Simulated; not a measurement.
System: K₂SO₄ (Pnma, No. 62). Method: r²SCAN (plane waves, PAW).

Settings: plane-wave cutoff 560 eV, 6×6×4 k mesh (along the axes of the cell as run), Fermi–Dirac smearing 0.01 eV, scalar-relativistic PAW data made under PBE.

Shape and atoms are relaxed at each volume.

The direct gap at Γ against volume; x = 100 ln(V/15.349 Å³). One gap is withheld.

```tsv
V (Å³/atom)	x	gap (eV)
14.735	-4.08	6.536
15.042	-2.02	6.409
15.349	0.00	6.287
15.656	1.98	6.169
15.963	3.92	?
```

### Question
Fit a straight line to the rows shown, give the volume deformation potential and predict the withheld gap.

### Answer
Means of the 4 rows: x̄ = -1.030, ȳ = 6.3502 eV. Σ(x − x̄)(y − ȳ) = -1.2354 and Σ(x − x̄)² = 20.404, so the slope is -0.0605 eV per unit of x, and dE_g/d ln V = 100 × (-0.0605) eV, about -6 eV. At x = 3.92: 6.3502 + (-0.0605) × (3.92 − (-1.030)) = 6.051 eV. The run gives 6.054 eV, 0.003 eV above the line.

Note: the relaxation could not lower the start's symmetry, so the cell can be a saddle point above a distorted one.
